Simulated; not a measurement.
Start of a relaxation of (AlAs)7/(HgS)7 zinc blende (110) superlattice on HgS (HgS held in this type, which need not be the stable form):

```xyz
28
Lattice="4.2375 0.0000 0.0000 0.0000 5.9900 0.0000 0.0000 0.0000 28.4877" Properties=species:S:1:pos:R:3 pbc="T T T"
Al     0.0000     0.0000     0.0000
As     2.1187     1.4975     0.0000
Al     2.1187     2.9950     1.9509
As     0.0000     4.4925     1.9509
Al     0.0000     0.0000     3.9019
As     2.1187     1.4975     3.9019
Al     2.1187     2.9950     5.8528
As     0.0000     4.4925     5.8528
Al     0.0000     0.0000     7.8037
As     2.1187     1.4975     7.8037
Al     2.1187     2.9950     9.7546
As     0.0000     4.4925     9.7546
Al     0.0000     0.0000    11.7056
As     2.1187     1.4975    11.7056
Hg     2.1187     2.9950    13.7404
S      0.0000     4.4925    13.7404
Hg     0.0000     0.0000    15.8591
S      2.1187     1.4975    15.8591
Hg     2.1187     2.9950    17.9779
S      0.0000     4.4925    17.9779
Hg     0.0000     0.0000    20.0966
S      2.1187     1.4975    20.0966
Hg     2.1187     2.9950    22.2153
S      0.0000     4.4925    22.2153
Hg     0.0000     0.0000    24.3341
S      2.1187     1.4975    24.3341
Hg     2.1187     2.9950    26.4528
S      0.0000     4.4925    26.4528
```

All values below come from PBE (plane waves to 420 eV, PAW). No spin–orbit coupling. Its k-point mesh 7×5×1, Fermi–Dirac width 0.01 eV.

Held fixed: cell quantities a, b, angles; free forces relaxed under 0.02 eV/Å.

Question: What does it relax into, and how much energy is released?

Answer: The energy falls by 0.703 eV, and the end has space group Pmm2, which the start had and the run cannot lower.

```xyz
28
Lattice="4.2375 0.0000 0.0000 0.0000 5.9900 0.0000 0.0000 0.0000 28.6063" Properties=species:S:1:pos:R:3 pbc="T T T"
Al     0.0000    -0.1391    -0.0994
As     2.1187     1.2435     0.0408
Al     2.1187     2.8391     1.9419
As     0.0000     4.2855     1.8830
Al     0.0000    -0.1608     3.8813
As     2.1187     1.2918     3.9087
Al     2.1187     2.8340     5.8772
As     0.0000     4.2908     5.8772
Al     0.0000    -0.1608     7.8730
As     2.1187     1.2918     7.8456
Al     2.1187     2.8391     9.8125
As     0.0000     4.2855     9.8714
Al     0.0000    -0.1391    11.8537
As     2.1187     1.2435    11.7135
Hg     2.1187     2.9744    13.6399
S      0.0000     4.6593    13.8084
Hg     0.0000     0.2534    15.9506
S      2.1187     1.7275    15.9612
Hg     2.1187     3.2236    18.0708
S      0.0000     4.7177    18.0512
Hg     0.0000     0.2196    20.1803
S      2.1187     1.7183    20.1803
Hg     2.1187     3.2236    22.2898
S      0.0000     4.7177    22.3093
Hg     0.0000     0.2534    24.4099
S      2.1187     1.7275    24.3994
Hg     2.1187     2.9744    26.7207
S      0.0000     4.6593    26.5522
```
